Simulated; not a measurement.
# A self-consistent single point of TlBi2 (P6/mmm, 3 atoms in the cell) with the unnamed code

Computed with LDA (PW92), PAW files made with PBE (plane waves; the unnamed code).

This input was run:

Unnamed-code input:
```yaml
crystal:
  lattice:
    - [5.708660, 0.000000, 0.000000]
    - [-2.854330, 4.943845, 0.000000]
    - [0.000000, 0.000000, 3.393760]
  atoms:
    - { symbol: Tl, position: [0.000000, 0.000000, 0.000000] }
    - { symbol: Bi, position: [0.666667, 0.333333, 0.500000] }
    - { symbol: Bi, position: [0.333333, 0.666667, 0.500000] }
basis:
  ecutwfc: 30.9 Ry
kpoints:
  mp_grid: { grid: [6, 6, 8] }
hamiltonian:
  xc: lda
  pseudopotentials: { paw: { folder: ./paw }, kind: paw }
scf:
  occupations: { method: gaussian, width: 0.01 Ry }
output:
  forces: true
  eigenvalues: true
  stress: true
```

Output (repeated stretches shortened):

```
WARN the atoms were moved onto the symmetric positions of the space group found under crystal.symmetry.tolerance 1.0e-5 (fractional …
WARN dft: RAYON_NUM_THREADS=1 ignored (pool sized by the plan → 1); use --threads N
Pseudopotentials: kind: paw
Pseudopotential: Tl, paw, valence charge 13
Pseudopotential: Bi, paw, valence charge 15
Crystal: 3 atoms, lattice volume = 95.781 Å³
Basis set: ecut = 420.4159175005146 eV, 1883 PW (Γ)
Bands: 26, of which v1, the nominal top of the filled ones, is band 22 counted from 1 (21 counted from 0)
Symmetry: 24 space group operations
Space group: P6/mmm (ITA 191), of the structure as read, at distance tolerance 4.6e-5 Å
k-points: 35 of 288
PAW frozen core: Tl, regenerated for the run's functional, and the local potential with it
PAW frozen core: Bi, regenerated for the run's functional, and the local potential with it
Initial density: superposition of atomic densities (chi_scale 0.1, normalization cell, long waves kept (reshape's long-wave potential 0.00 eV rms))
Initial wavefunctions: pseudopotential atomic-orbital guess
Eigensolver: davidson
Functional: x = slater, c = lda
SCF iter   1: F=—  HF=-35324.227154 eV  |F-HF|=—  |Δ(HF+E_count)|=         —  Δρ=1.79e-2  dr2=1.07e0  ethr=3.10e-3  ⟨swp⟩=5.9  Hψ=3952  notcnv=0
all-band conjugate gradients solve this SCF's bands
preconditioner: auto → Kerker (q_TF=auto, 2.387 Å⁻¹)
SCF iter   2: F=—  HF=-35324.000904 eV  |F-HF|=—  |Δ(HF+E_count)|=   2.26e-1  Δρ=1.02e-2  dr2=3.90e-1  ethr=2.48e-3  ⟨swp⟩=2.0  Hψ=1311  notcnv=0  defer=8
SCF iter   3: F=—  HF=-35323.875540 eV  |F-HF|=—  |Δ(HF+E_count)|=   1.25e-1  Δρ=2.06e-3  dr2=1.80e-2  ethr=9.07e-4  ⟨swp⟩=2.7  Hψ=1327  notcnv=0  defer=8
SCF iter   4: F=—  HF=-35323.870254 eV  |F-HF|=—  |Δ(HF+E_count)|=   5.29e-3  Δρ=4.56e-4  dr2=3.79e-4  ethr=4.20e-5  ⟨swp⟩=2.0  Hψ=1276  notcnv=0  defer=7
SCF iter   5: F=—  HF=-35323.870154 eV  |F-HF|=—  |Δ(HF+E_count)|=   1.01e-4  Δρ=1.77e-4  dr2=6.09e-5  ethr=8.83e-7  ⟨swp⟩=2.0  Hψ=1027  notcnv=0  defer=7
SCF iter   6: F=—  HF=-35323.870149 eV  |F-HF|=—  |Δ(HF+E_count)|=   4.36e-6  Δρ=4.27e-5  dr2=2.93e-6  ethr=1.42e-7  ⟨swp⟩=2.0  Hψ=1645  notcnv=0  defer=7
SCF iter   7: F=—  HF=-35323.870149 eV  |F-HF|=—  |Δ(HF+E_count)|=   5.10e-7  Δρ=9.47e-6  dr2=1.37e-7  ethr=6.81e-9  ⟨swp⟩=2.0  Hψ=1058  notcnv=0  defer=7
SCF iter   8: F=-35323.870149 eV  HF=-35323.870149 eV  |F-HF|=1.80e-9  |Δ(HF+E_count)|=   9.42e-9  Δρ=2.37e-6  dr2=7.57e-9  ethr=2.33e-10  ⟨swp⟩=6.1  Hψ=3788  notcnv=0
SCF 1 converged in 8 iterations: F = -35323.870149 eV  dr2 = 7.57e-9
SCF converged after 8 iterations
Free energy (F): -35323.870149 eV
Harris-Foulkes:  -35323.870149 eV  (|F-HF|=1.80e-9)
Internal energy: -35323.853556 eV  (E = F + TS)
E sigma→0 (E₀):  -35323.861852 eV
Entropy (-TS):   -0.016592 eV (-5.531 meV/atom)
Fermi energy:    10.394597 eV
--- Per-component energies (eV) ---
  E_band       = -197.217627
  E_kinetic    = 774.667554
  E_local      = -3356.893721  (includes V_loc(G=0)·N_el)
  E_nonlocal   = 1143.823926
  E_hartree    = 1232.216376
  E_xc         = -486.421032
  E_vxc        = -387.547807  (∫ρ·V_xc dr)
  E_paw        = -30591.396095  (= ΣΔE_a)
  E_vpaw       = -835.699801  (= ΣTr[D̂ρ^β])
  E_aug_tail   = 0.000389  (compensation charges beyond the density's cutoff)
  E_ewald      = -4039.699870
  E_core_change = -0.151083  (= ΣΔE_core)
  E_smearing   = -0.016592  (= −TS)
  E_closure    = -0.000000  (closes the sum)
  Σ components = -35323.870149   (vs F -35323.870149, Δ=0.00e0)
--- Forces (eV/Å), atoms counted from 1 ---
  atom   1  Tl    -0.00000000    -0.00000000     0.00000000
   [... zero for the other atoms too ...]
  max |Σ_I F_I| component: 7.40e-17 eV/Å
--- Stress (GPa, compression-positive) ---
       -3.151017       0.000000       0.000000
       -0.000000      -3.151017       0.000000
        0.000000       0.000000      -3.409431
  P = ⅓ Tr σ = -3.2372 GPa (-32.372 kbar)
  The stress holds the Pulay correction. Without it, at fixed plane waves, as pw.x and ABINIT print it: P = -3.2485 GPa
--- Band table (eV; the first three rows and the last of 35) ---
  k-point 0: bands = ["-12.6100", "-12.5274", "-12.5274", "-12.5102", "-12.4527", "-12.4527", "-12.4438", "-12.4438", "-12.4020", "-12.4020", "-2.5851", "-1.3938", "-1.1076", "-1.1076", "-0.9625", "-0.9625", "0.3085", "4.1669", "7.1773", "7.1773", [...]
  k-point 1: bands = ["-12.5829", "-12.5265", "-12.5265", "-12.4809", "-12.4626", "-12.4626", "-12.4430", "-12.4430", "-12.4103", "-12.4103", "-2.4148", "-1.3081", "-1.0997", "-1.0997", "-1.0000", "-1.0000", "0.4646", "4.2817", "7.3386", "7.3386", [...]
  k-point 2: bands = ["-12.5242", "-12.5242", "-12.5175", "-12.4864", "-12.4864", "-12.4412", "-12.4412", "-12.4300", "-12.4300", "-12.4098", "-1.9376", "-1.1015", "-1.0881", "-1.0881", "-1.0806", "-1.0806", "0.9006", "4.5353", "7.7775", "7.7775", [...]
  k-point 34: bands = ["-12.5816", "-12.5280", "-12.5058", "-12.5058", "-12.4896", "-12.4896", "-12.4511", "-12.3736", "-12.3391", "-12.3391", "-1.2953", "-1.2953", "-1.0572", "-1.0572", "-0.8344", "0.3054", "0.3054", "5.4181", "6.6537", "6.6891", [...]
```

The run converged in 8 iterations.

The starting cell comes from a database of computed structures (which also holds hypothetical and non-ambient phases and stackings), without a prior relaxation at this level. Spin-orbit coupling is off. With a pressure of about -3 GPa the cell is away from its equilibrium volume at this level. The unnamed code's pressure includes its estimate of the finite-basis (Pulay) stress.
